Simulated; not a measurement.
Start from PbTiO3 in the cubic perovskite structure (space group Pm-3m, No. 221; a = 3.9665 Å). Axes: x, y, z lie along the cube axes.

(Cell as relaxed with PBE.)

Levels (PAW, earlier PAW set): PBE (420 eV, spin-orbit coupling left out); r2SCAN (500 eV, no SOC).

Each level relaxes its own structure.

| base | PBE | r2SCAN |
|---|---|---|
| volume per atom | 12.48 Å³ | 12.19 Å³ |
| lattice parameter a | 396.7 pm | 393.6 pm |
| band gap | 1.66 eV | 1.93 eV |

Perturbation: tensile biaxial strain of 3.87 % in the plane normal to [110], as in epitaxy on a mismatched substrate; the out-of-plane cell vector and the atoms relax.

```csv
quantity,PBE,r2SCAN
smallest direct gap,1.58 eV,[?]
ratio −ε⊥/ε∥,0.69,[?]
shift of the gap caused by the change,-0.16 eV,[?]
energy relative to the base (free energy F),+35 meV/atom,[?]
```

### Question
What does r2SCAN give?

### Answer

- smallest direct gap, r2SCAN: 1.85 eV
- ratio −ε⊥/ε∥, r2SCAN: 0.68
- shift of the gap caused by the change, r2SCAN: -0.16 eV
- energy relative to the base (free energy F), r2SCAN: +38 meV/atom

PBE's smallest direct gap lies 0.261 eV below r2SCAN's; PBE's energy relative to the base lies 3.3 meV/atom below r2SCAN's; the two agree on the shift of the gap caused by the change. Neither level is exact; r2SCAN is the comparison here, not a measurement.

With Pb present, leaving out spin-orbit coupling can change the band edges. Stability against distortions was not tested. All final runs are without spin polarisation. Many cubic perovskites are stable only at high temperature; tilts and polar distortions were not tested. This is not the structure that PbTiO3 has at room temperature and ambient pressure.
